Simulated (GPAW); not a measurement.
GPAW run on CsCl (Pm-3m, 2 atoms in the cell): self-consistent single point.

Level of theory: LDA (Perdew-Wang 92), GPAW PAW datasets LDA (gpaw-data 1.0.1) (plane waves; GPAW).

```
CsCl
1.0
    4.11594     0.00000     0.00000
    0.00000     4.11594     0.00000
    0.00000     0.00000     4.11594
Cs Cl
1 1
Direct
  0.00000   0.00000   0.00000
  0.50000   0.50000   0.50000
```

Reference input (self-consistent single point, DFT PBE, plane waves, GPAW PAW datasets PBE (gpaw-data 1.0.1)): mode = pw; ecut = 550 eV; xc = PBE; kpts = 4 4 4; mesh shift (steps) = 0 0 0; occupations.name = fermi-dirac; occupations.width = 0.01 eV; nbands = -8; convergence.forces = 0.001 eV/Å; convergence.bands = -6; symmetry.symmorphic = false; symmetry.tolerance = 0.0005. This run's input differs from it in these lines:

```diff
@@ -13,3 +13,3 @@
 calc = GPAW(mode=PW(550),
-            xc='PBE',
+            xc='LDA',
             kpts={'size': (4, 4, 4), 'gamma': True},
```

Its files differ too (potentials: GPAW PAW datasets LDA (gpaw-data 1.0.1)).

Output (repeated stretches shortened):

```
     iter     time        total  log10-change:
                         energy   eigst   dens  force
iter:   1 --:--:--    -7.659152   +1.13
iter:   2 --:--:--    -7.583551   -0.32  -1.22
iter:   3 --:--:--    -7.271087   -0.50  -1.26
iter:   4 --:--:--    -7.271297   -1.63  -1.56
iter:   5 --:--:--    -7.242424   -2.55  -1.60
iter:   6 --:--:--    -7.240035   -3.28  -2.15
iter:   7 --:--:--    -7.239820c  -3.90  -2.24
iter:   8 --:--:--    -7.239593c  -4.74  -2.75
iter:   9 --:--:--    -7.239553c  -5.41  -2.98
iter:  10 --:--:--    -7.239542c  -5.72  -2.94
iter:  11 --:--:--    -7.239540c  -6.01  -3.39
iter:  12 --:--:--    -7.239540c  -7.39  -4.26c
iter:  13 --:--:--    -7.239540c  -8.41c -4.27c
iter:  14 --:--:--    -7.239540c  -8.26c -4.29c -19.92c
Converged after 14 iterations.

Dipole moment: (-0.000004, -0.000004, -0.000004) |e|*Ang

Energy contributions relative to reference atoms: (reference = -224153.394899)

Kinetic:         +3.779068
Potential:       -3.644260
External:        +0.000000
XC:              -7.368445
Entropy (-ST):   -0.000000
Local:           -0.005903
SIC:             +0.000000
--------------------------
Free energy:     -7.239540
Extrapolated:    -7.239540

Showing only first 2 kpts
 Kpt  Band  Eigenvalues  Occupancy
  0     6      2.09247    2.00000
  0     7      2.09247    2.00000
  0     8      6.96035    0.00000
  0     9      7.22126    0.00000

  1     6      1.96913    2.00000
  1     7      1.96913    2.00000
  1     8      7.63284    0.00000
  1     9      8.19997    0.00000

Fermi level: 4.01966

Gap: 4.868 eV
Transition (v -> c):
  (s=0, k=0, n=7, [0.00, 0.00, 0.00]) -> (s=0, k=0, n=8, [0.00, 0.00, 0.00])
No difference between direct/indirect transitions
Energy (eV): -7.23954

Forces in eV/Ang:
  0 Cs   -0.00000   -0.00000   -0.00000
  1 Cl    0.00000    0.00000    0.00000

Stress tensor:
     0.012677    -0.000000     0.000000
    -0.000000     0.012677     0.000000
     0.000000     0.000000     0.012677
Stress (GPa, Voigt): [ 2.0311  2.0311  2.0311  0.      0.     -0.    ]
```

The run converged in 14 iterations. GPAW prints stress with tension positive. Against the reference run the pressure goes from 1.10 to -2.03 GPa and the gap on the mesh goes from 5.294 to 4.868 eV.

The starting cell comes from a database of computed structures (which also holds hypothetical and non-ambient phases and stackings), without a prior relaxation at this level. Its lattice was rescaled by a random factor within 2.5 % of one.
